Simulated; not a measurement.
System: tetragonal perovskite PbTiO3. Method: revPBE (PAW).

Numerical settings: plane-wave cutoff 520 eV, 10×10×8 k mesh (along the axes of the cell as run), Fermi–Dirac smearing 0.01 eV, no spin polarisation, scalar-relativistic PAW data made under PBE.

Cell (relaxed at this level):

```
PbTiO3
1.0
    3.85738     0.00000     0.00000
    0.00000     3.85738     0.00000
    0.00000     0.00000     4.95594
Ti Pb O
1 1 3
Direct
  0.50000   0.50000   0.51301
  0.00000   0.00000   0.94330
  0.50000   0.50000   0.16312
  0.00000   0.50000   0.62729
  0.50000   0.00000   0.62729
```

Q: What does this level give for the pressure derivative B′ of the bulk modulus, smallest direct gap on the k points sampled, Γ–Γ gap and bulk modulus B0?

A: 
pressure derivative B′ of the bulk modulus: 4.6
smallest direct gap on the k points sampled: 2.92 eV
Γ–Γ gap: 3.15 eV
bulk modulus B0: 41.1 GPa

Note: the cell is over a tenth larger than the published one: the level's own overestimate first of all, though another phase or state, or a fault of the published cell, is possible; the bulk modulus comes from volumes at which shape and atoms were relaxed.

Spin–orbit coupling is not included; with these elements it can move the gap by several tenths of an eV or more.

Computed values are for the static lattice.

The program is an electronic-structure code.
